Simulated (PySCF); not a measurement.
PySCF 2.14.0, PBE/def2-svp, df: triethylamine (CCN(CC)CC), 22 atoms. The geometry is a generated start, not checked to be a minimum at this level.

```
Quantity                      Result
-------------------  ---------------
task                          energy
method                           pbe
basis                       def2-svp
two-electron scheme  density fitting
mol.max_memory               3000 MB
mf.max_cycle                     100
mf.conv_tol          1e-09 (default)
mf.grids.level           3 (default)
basis functions                  173
grid points                   245736
```

```xyz
22

C     -1.6218     2.0198    -0.0649
C     -0.5382     1.2207    -0.7811
N      0.2776     0.4239     0.1207
C     -0.4649    -0.5372     0.9220
C     -1.1602    -1.6738     0.1641
C      1.4265    -0.1295    -0.5773
C      2.4414    -0.7780     0.3574
H     -1.1937     2.5474     0.7844
H     -2.0436     2.7501    -0.7531
H     -2.4292     1.3817     0.2847
H     -0.9990     0.6102    -1.5780
H      0.1397     1.9289    -1.2689
H      0.2341    -0.9592     1.6444
H     -1.2112     0.0218     1.4899
H     -0.4389    -2.2769    -0.3825
H     -1.8914    -1.2837    -0.5397
H     -1.6772    -2.3178     0.8711
H      1.1333    -0.8520    -1.3609
H      1.9157     0.7090    -1.0827
H      2.0780    -1.7236     0.7533
H      3.3620    -0.9732    -0.1884
H      2.6610    -0.1086     1.1854
```

With the defaults (mf.DIIS = CDIIS, mf.diis = true, mf.init_guess = minao, mf.diis_space = 8, mf.level_shift = 0, newton = off) it converges in 12 Fock builds. One run each on 2 threads, 1 BLAS thread, with these changes:
- mf.diis_space = 12
- mf.level_shift = 0.1 Hartree
- mf.diis_space = 5
- mf.init_guess = huckel
- mf.DIIS = EDIIS
- newton = Hessian by the SCF's own integrals
- mf.init_guess = atom
- mf.diis = false
- mf.DIIS = ADIIS

Q: Name the settings that don't reach the solution of the defaults.

A: No convergence: mf.DIIS = EDIIS; mf.diis = false (the run ends without SCF convergence in 100 cycles). The rest reach the solution of the defaults.

```tsv
setting	Fock builds	end
the defaults	12	same solution
mf.level_shift = 0.1 Hartree	12	same solution
mf.diis_space = 12	12	same solution
mf.diis_space = 5	13	same solution
mf.init_guess = atom	14	same solution
mf.init_guess = huckel	15	same solution
mf.DIIS = ADIIS	18	same solution
newton = Hessian by the SCF's own integrals	25	same solution
mf.DIIS = EDIIS	101	no convergence
mf.diis = false	101	no convergence
```

Under newton the count holds the products with the orbital Hessian.
